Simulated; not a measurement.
**Unnamed-code run on SiO2 (P4_32_12, 36 atoms in the cell): self-consistent single point**

Method of the run: PBEsol, default PAW files made with PBE (plane waves; the unnamed code).

Input as run:

Unnamed-code input:
```yaml
crystal:
  lattice:
    - [7.52579000, 0.00000000, 0.00000000]
    - [0.00000000, 7.52579000, 0.00000000]
    - [0.00000000, 0.00000000, 8.68358000]
  atoms:
    - { symbol: Si, position_ang: [6.89339787, 0.63239213, 2.17089500] }
    - { symbol: Si, position_ang: [3.13050287, 3.13050287, 0.00000000] }
    - { symbol: Si, position_ang: [0.63239213, 6.89339787, 6.51268500] }
    - { symbol: Si, position_ang: [4.39528713, 4.39528713, 4.34179000] }
    - { symbol: Si, position_ang: [2.85829504, 6.21713038, 8.65752926] }
    - { symbol: Si, position_ang: [5.07155462, 6.62119004, 6.48663426] }
    - { symbol: Si, position_ang: [4.66749496, 1.30865962, 4.31573926] }
    - { symbol: Si, position_ang: [2.45423538, 0.90459996, 2.14484426] }
    - { symbol: Si, position_ang: [6.62119004, 5.07155462, 2.19694574] }
    - { symbol: Si, position_ang: [1.30865962, 4.66749496, 4.36784074] }
    - { symbol: Si, position_ang: [0.90459996, 2.45423538, 6.53873574] }
    - { symbol: Si, position_ang: [6.21713038, 2.85829504, 0.02605074] }
    - { symbol: O, position_ang: [2.83037436, 7.10908701, 1.30696563] }
    - { symbol: O, position_ang: [4.17959799, 6.59326936, 7.81965063] }
    - { symbol: O, position_ang: [4.69541564, 0.41670299, 5.64875563] }
    - { symbol: O, position_ang: [3.34619201, 0.93252064, 3.47786063] }
    - { symbol: O, position_ang: [6.59326936, 4.17959799, 0.86392937] }
    - { symbol: O, position_ang: [0.41670299, 4.69541564, 3.03482437] }
    - { symbol: O, position_ang: [0.93252064, 3.34619201, 5.20571937] }
    - { symbol: O, position_ang: [7.10908701, 2.83037436, 7.37661437] }
    - { symbol: O, position_ang: [2.85678988, 4.63513406, 3.93991392] }
    - { symbol: O, position_ang: [6.65355094, 6.61968488, 1.76901892] }
    - { symbol: O, position_ang: [4.66900012, 2.89065594, 8.28170392] }
    - { symbol: O, position_ang: [0.87223906, 0.90610512, 6.11080892] }
    - { symbol: O, position_ang: [6.61968488, 6.65355094, 6.91456108] }
    - { symbol: O, position_ang: [2.89065594, 4.66900012, 0.40187608] }
    - { symbol: O, position_ang: [0.90610512, 0.87223906, 2.57277108] }
    - { symbol: O, position_ang: [4.63513406, 2.85678988, 4.74366608] }
    - { symbol: O, position_ang: [5.99414122, 1.02538889, 3.44503669] }
    - { symbol: O, position_ang: [2.73750611, 2.23124622, 1.27414169] }
    - { symbol: O, position_ang: [1.53164878, 6.50040111, 7.78682669] }
    - { symbol: O, position_ang: [4.78828389, 5.29454378, 5.61593169] }
    - { symbol: O, position_ang: [2.23124622, 2.73750611, 7.40943831] }
    - { symbol: O, position_ang: [6.50040111, 1.53164878, 0.89675331] }
    - { symbol: O, position_ang: [5.29454378, 4.78828389, 3.06764831] }
    - { symbol: O, position_ang: [1.02538889, 5.99414122, 5.23854331] }
kpoints:
  mp_grid: { grid: [4, 4, 3] }
hamiltonian:
  xc: pbesol
  pseudopotentials: { kind: paw }
scf:
  occupations: { method: gaussian, width: 0.01 }
output:
  forces: true
  eigenvalues: true
  stress: true
```

Output, abridged:

```
WARN basis.ecutwfc = 420 eV, the default
WARN dft: RAYON_NUM_THREADS=1 ignored (pool sized by the plan → 1); use --threads N
Pseudopotentials: kind: paw
Pseudopotential: Si, paw, valence charge 4
Pseudopotential: O, paw, valence charge 6
Crystal: 36 atoms, lattice volume = 491.816 Å³
Basis set: ecut = 420 eV, 9645 PW (Γ), exchange–correlation on 108×108×120 points (8 copies of the dense FFT grid, shifted against one another)
Bands: 132, of which v1, the nominal top of the filled ones, is band 96 counted from 1 (95 counted from 0)
Symmetry: 8 space group operations
Space group: P43212 (ITA 96), of the structure as read, at distance tolerance 7.9e-5 Å
k-points: 12 of 48
PAW frozen core: Si, regenerated for the run's functional, and the local potential with it
PAW frozen core: O, regenerated for the run's functional, and the local potential with it
Initial density: superposition of atomic densities (neutral atoms: chi_scale 0, normalization atom), corrected by the library's trained network
Initial wavefunctions: pseudopotential atomic-orbital guess
Eigensolver: davidson
Functional: x = pbesol(κ = 0.804, μ = 0.12345679012345678), c = pbesol(β = 0.046)
SCF iter   1: F=—  HF=-20959.189442 eV  |F-HF|=—  |Δ(HF+E_count)|=         —  Δρ=1.18e-2  dr2=5.19e-1  ethr=1.77e-3  ⟨swp⟩=7.5  Hψ=7889  notcnv=0  defer=162
all-band conjugate gradients solve this SCF's bands
preconditioner: auto → Resta (q_TF=auto, 2.332 Å⁻¹)
SCF iter   2: F=—  HF=-20959.038096 eV  |F-HF|=—  |Δ(HF+E_count)|=   1.51e-1  Δρ=1.59e-3  dr2=4.42e-3  ethr=2.70e-4  ⟨swp⟩=2.1  Hψ=2757  notcnv=0  defer=365
SCF iter   3: F=—  HF=-20959.039252 eV  |F-HF|=—  |Δ(HF+E_count)|=   1.16e-3  Δρ=7.08e-4  dr2=1.43e-3  ethr=2.30e-6  ⟨swp⟩=2.0  Hψ=2167  notcnv=0  defer=365
SCF iter   4: F=—  HF=-20959.039910 eV  |F-HF|=—  |Δ(HF+E_count)|=   6.58e-4  Δρ=1.57e-4  dr2=9.41e-5  ethr=7.45e-7  ⟨swp⟩=2.2  Hψ=1924  notcnv=0  defer=365
SCF iter   5: F=—  HF=-20959.039589 eV  |F-HF|=—  |Δ(HF+E_count)|=   3.21e-4  Δρ=5.42e-5  dr2=1.21e-5  ethr=4.90e-8  ⟨swp⟩=2.0  Hψ=2083  notcnv=0  defer=365
SCF iter   6: F=—  HF=-20959.039595 eV  |F-HF|=—  |Δ(HF+E_count)|=   6.34e-6  Δρ=1.15e-5  dr2=6.11e-7  ethr=6.32e-9  ⟨swp⟩=2.0  Hψ=2101  notcnv=0  defer=365
SCF iter   7: F=-20959.039597 eV  HF=-20959.039597 eV  |F-HF|=4.86e-8  |Δ(HF+E_count)|=   1.92e-6  Δρ=2.23e-6  dr2=2.55e-8  ethr=5.21e-11  ⟨swp⟩=15.6  Hψ=9556  notcnv=0
SCF 1 converged in 7 iterations: F = -20959.039597 eV  dr2 = 2.55e-8
SCF converged after 7 iterations
Free energy (F): -20959.039597 eV
Harris-Foulkes:  -20959.039597 eV  (|F-HF|=4.86e-8)
Internal energy: -20959.039597 eV  (E = F + TS)
E sigma→0 (E₀):  -20959.039597 eV
Fermi energy:    4.536126 eV
--- Per-component energies (eV) ---
  E_band       = -989.006247
  E_kinetic    = 4822.721508
  E_local      = -12726.882403  (includes V_loc(G=0)·N_el)
  E_nonlocal   = 1455.162167
  E_hartree    = 4603.415591
  E_xc         = -2419.040139
  E_vxc        = -2824.400271  (∫ρ·V_xc dr)
  E_paw        = -9674.594657  (= ΣΔE_a)
  E_vpaw       = -922.504948  (= ΣTr[D̂ρ^β])
  E_aug_tail   = 0.062804  (compensation charges beyond the density's cutoff)
  E_ewald      = -7021.110106
  E_core_change = 1.225638  (= ΣΔE_core)
  E_smearing   = -0.000000  (= −TS)
  E_closure    = -0.000000  (closes the sum)
  Σ components = -20959.039597   (vs F -20959.039597, Δ=0.00e0)
--- Forces (eV/Å), atoms counted from 1 ---
  atom   1  Si    -0.02112696     0.02112696    -0.00000000
  atom   2  Si    -0.02112696    -0.02112696     0.00000000
  atom   3  Si     0.02112696    -0.02112696     0.00000000
  atom   4  Si     0.02112696     0.02112696    -0.00000000
  atom   5  Si    -0.03174446     0.01231611    -0.09926266
  atom   6  Si    -0.01231611    -0.03174446    -0.09926266
   [... 25 lines left out ...]
  atom  32  O      0.02671422    -0.07309603     0.08330589
  atom  33  O      0.07309603    -0.02671422    -0.08330589
  atom  34  O     -0.02671422    -0.07309603    -0.08330589
  atom  35  O     -0.07309603     0.02671422    -0.08330589
  atom  36  O      0.02671422     0.07309603    -0.08330589
  max |Σ_I F_I| component: 1.73e-17 eV/Å
--- Stress (GPa, compression-positive) ---
        2.453143       0.000000      -0.000000
        0.000000       2.453143       0.000000
       -0.000000       0.000000       2.502354
  P = ⅓ Tr σ = 2.4695 GPa (24.695 kbar)
  The stress holds the Pulay correction. Without it, at fixed plane waves, as pw.x and ABINIT print it: P = 1.8651 GPa
--- Band table (eV; the first three rows and the last of 12) ---
  k-point 0: bands = ["-17.5976", "-17.1222", "-17.1222", "-17.1041", "-16.6845", "-16.6845", "-16.6790", "-16.1399", "-16.1319", "-16.1319", "-16.1200", "-16.1139", "-15.4972", "-15.4972", "-15.4952", "-15.4895", "-15.4894", "-15.4860", "-15.4860", [...]
  k-point 1: bands = ["-17.5331", "-17.3575", "-17.0554", "-16.9118", "-16.8941", "-16.7338", "-16.4167", "-16.2003", "-16.1457", "-16.1441", "-16.1225", "-16.1202", "-15.5022", "-15.4985", "-15.4917", "-15.4895", "-15.4839", "-15.4802", "-15.4800", [...]
  k-point 2: bands = ["-17.5379", "-17.1770", "-17.0952", "-17.0917", "-16.8030", "-16.7047", "-16.5520", "-16.4123", "-16.2824", "-16.1384", "-15.9187", "-15.9163", "-15.5099", "-15.4954", "-15.4939", "-15.4883", "-15.4847", "-15.4839", "-15.4791", [...]
  k-point 11: bands = ["-17.1499", "-17.1499", "-17.1429", "-17.1429", "-16.9100", "-16.9100", "-16.7790", "-16.7790", "-15.9977", "-15.9977", "-15.8081", "-15.8081", "-15.4999", "-15.4999", "-15.4912", "-15.4912", "-15.4834", "-15.4834", [...]
```

The run converged in 7 iterations.

The starting cell comes from a database of computed structures (which also holds hypothetical and non-ambient phases and stackings), without a prior relaxation at this level. The unnamed code's pressure includes its estimate of the finite-basis (Pulay) stress. Without the estimate this run gives 1.87 GPa.

Cost on one core of a shared machine: roughly 40 s.
